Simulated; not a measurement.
End structure of a constructed model of the (000-1) surface of 4H silicon carbide, C-terminated, (√3x√3)R30° B adatom at H3 (bottom of the slab: 3 H on 3 bottom sites):

```xyz
28
Lattice="4.6411 2.6796 0.0000 -4.6411 2.6796 0.0000 0.0000 0.0000 27.0000" Properties=species:S:1:pos:R:3 pbc="T T T"
Si    -1.5470     0.8932     9.6805
Si     1.5470     0.8932     9.6805
Si     0.0000     3.5727     9.6805
C      0.0000     0.0000    10.3146
C     -1.5470     2.6796    10.3146
C      1.5470     2.6796    10.3146
Si     0.0040    -0.0023    12.2086
Si    -1.5510     2.6773    12.2086
Si     1.5470     2.6841    12.2086
C     -3.0941     1.7864    12.8726
C      0.0000     1.7864    12.8220
C      3.0941     1.7864    12.8220
Si    -3.0941     1.7864    14.8004
Si     0.0000     1.7864    14.7113
Si     3.0941     1.7864    14.7113
C     -0.0382     0.0221    15.3783
C     -1.5088     2.7016    15.3783
C      1.5470     2.6354    15.3783
Si    -0.1366     0.0789    17.2749
Si    -1.4105     2.7584    17.2749
Si     1.5470     2.5218    17.2749
C     -1.7052     0.9845    17.9069
C      1.5470     0.7105    17.9069
C      0.1582     3.6641    17.9069
H     -1.5422     0.8904     8.1805
H      1.5470     0.8988     8.1805
H     -0.0049     3.5699     8.1805
B     -3.0941     1.7864    18.3150
```

Set-up: 28 atoms, 10.6 Å thick at the start with caps and adatoms (thin: gaps and levels are the slab's own); mesh 6x6x1; 0.025 eV smearing; dipole correction on; 6 atoms held, the rest relaxed; held to the start's symmetry, so lower structures may exist; no spin, no spin-orbit, no U. In PBE it is, or lies within 0.01 eV a 1x1 cell of, the lowest of the 2 structures of its composition computed so far; subsurface sites and larger cells were not tried.

### Question
Give the highest filled level below the top vacuum level at the level PBE.

### Answer
6.31 eV

### Question
Estimate the gap of the slab on its k-mesh that PBE returns for this input.

### Answer
1.90 eV
